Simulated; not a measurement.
Consider the following.

```yaml
crystal:
  lattice:
    - [-0.04190, 3.07812, 3.09083]
    - [3.07812, -0.04190, 3.09083]
    - [3.03622, 3.03622, 0.00000]
  atoms:
    - { symbol: Pb, position: [0.00000, 0.00000, 0.00000] }
    - { symbol: Se, position: [0.50000, 0.50000, 0.50000] }
```

Calculation: r2SCAN with spin-orbit coupling, rigid bands (plane waves, PAW). Condition of this run: uniaxial stress along [110] of 1 GPa (compression positive) (the target of the relaxation). How the cell was made: cell and atoms relaxed with r2SCAN, then loaded as said.

### Question
Is this a good metal at this level?

### Answer
No. No gap is resolved, and few carriers conduct, as in a semimetal or a zero-gap semiconductor. (Real, unstressed PbSe is a narrow-gap semiconductor.) N(E_F) = 0.0035 states/eV a cell at 300 K and the Drude plasma energy along the best axis is 0.187 eV, tens of times under that of a simple or noble metal.
